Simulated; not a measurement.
ZrSe₂ (P-3m1), the program with r2SCAN+D4 with spin-orbit coupling, rigid bands: N_v = 1.72e19 cm⁻³ at 300 K and a hole conductivity mass of 0.416 mₑ along y (a = (3.80, 0.00, 0.00) Å; b = (-1.90, 3.29, 0.00) Å; c = (0.00, 0.00, 6.27) Å).

Q: For 1e17 holes per cm³ at 300 K, place the Fermi level, estimate the Seebeck coefficient of a parabolic band with constant τ, and give mobility and conductivity for τ = 10 fs.

A: The level lies k_BT ln(N_v/p) = 0.133 eV above the valence-band maximum. S ≈ +(k_B/e)[ln(N_v/p) + 5/2] = 659 μV/K, against 684 μV/K from the full bands (mean over directions). μ = eτ/m = 42.3 cm²/(V·s) and σ = peμ = 0.677 S/cm. τ is assumed, not computed.

Band transport and this doping are assumed; polarons and phonon drag are left out. Geometry: cell and atoms relaxed with r2SCAN+D4.

Formula and space group known from diffraction (Crystallography Open Database), not checked to be the room-temperature form: ZrSe2 (P-3m1).
